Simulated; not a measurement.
Starting structure for a constructed model of the (111)A surface of zinc-blende InSb, In-terminated, 2x2 In adatom at H3 (bottom of the slab: 3 H on 4 bottom sites).

```xyz
36
Lattice="9.3868 0.0000 0.0000 -4.6934 8.1292 0.0000 0.0000 0.0000 31.5000" Properties=species:S:1:pos:R:3 pbc="T T T"
Sb     0.0000     0.0000     9.8325
Sb     4.6934     0.0000     9.8325
Sb    -2.3467     4.0646     9.8325
Sb     2.3467     4.0646     9.8325
In     2.3467     1.3549    10.7905
In     7.0401     1.3549    10.7905
In     0.0000     5.4195    10.7905
In     4.6934     5.4195    10.7905
Sb     2.3467     1.3549    13.6646
Sb     7.0401     1.3549    13.6646
Sb     0.0000     5.4195    13.6646
Sb     4.6934     5.4195    13.6646
In     0.0000     2.7097    14.6227
In     4.6934     2.7097    14.6227
In    -2.3467     6.7744    14.6227
In     2.3467     6.7744    14.6227
Sb     0.0000     2.7097    17.4968
Sb     4.6934     2.7097    17.4968
Sb    -2.3467     6.7744    17.4968
Sb     2.3467     6.7744    17.4968
In     0.0000     0.0000    18.4548
In     4.6934     0.0000    18.4548
In    -2.3467     4.0646    18.4548
In     2.3467     4.0646    18.4548
Sb     0.0000     0.0000    21.3290
Sb     4.6934     0.0000    21.3290
Sb    -2.3467     4.0646    21.3290
Sb     2.3467     4.0646    21.3290
In     2.3467     1.3549    22.2870
In     7.0401     1.3549    22.2870
In     0.0000     5.4195    22.2870
In     4.6934     5.4195    22.2870
H      0.0000     0.0000     8.0725
H      4.6934     0.0000     8.0725
H     -2.3467     4.0646     8.0725
In     0.0000     2.7097    23.4275
```

Computed with PBE (plane waves to 420 eV, PAW).

Model: 36-atom slab, 15.4 Å thick at the start with caps and adatoms, 3x3x1 mesh, Fermi-Dirac 0.025 eV, dipole correction, 8 atoms held, the rest relaxed; symmetry of the start imposed; no spin (no spin-polarised run to compare, though such a face may carry moments), no spin-orbit, no U. Held atoms (counted from 1): 9, 10, 11, 12, 13, 14, 15, 16.

Problem. Which atoms move most when this structure relaxes, how far, and what energy is gained?

Solution. the energy falls by 1.38 eV. In PBE it is, or lies within 0.01 eV a 1x1 cell of, the lowest of the 2 structures of its composition computed so far; subsurface sites and larger cells were not tried. Moves over a fifth of the largest (Å, atoms counted from 1):

| atom | Δx | Δy | Δz |
|---|---|---|---|
| In32 | 0.00 | 0.00 | -0.75 |
| In36 | 0.01 | 0.01 | 0.67 |
| Sb4 | 0.00 | 0.00 | -0.46 |
| Sb26 | 0.01 | 0.00 | 0.33 |
| In30 | 0.05 | 0.03 | 0.29 |
| In29 | -0.04 | 0.03 | 0.28 |
| In31 | 0.00 | -0.05 | 0.28 |
| H33 | -0.02 | 0.01 | 0.28 |
| H34 | 0.02 | 0.01 | 0.28 |
| H35 | 0.00 | -0.02 | 0.28 |
| Sb1 | 0.05 | -0.02 | 0.23 |
| Sb2 | -0.05 | -0.03 | 0.24 |
| Sb3 | 0.00 | 0.05 | 0.23 |
| In5 | 0.00 | 0.24 | 0.01 |
| In7 | 0.21 | -0.12 | 0.01 |
| In8 | -0.20 | -0.12 | 0.00 |
| In22 | 0.01 | 0.00 | 0.20 |

Path of the relaxation:

| step | E − E_final (eV) |
|---|---|
| 1 | 1.375 |
| 2 | 0.768 |
| 3 | 0.366 |
| 4 | 0.138 |
| 5 | 0.027 |
| 6 | 0.001 |
| 7 | 0.000 |
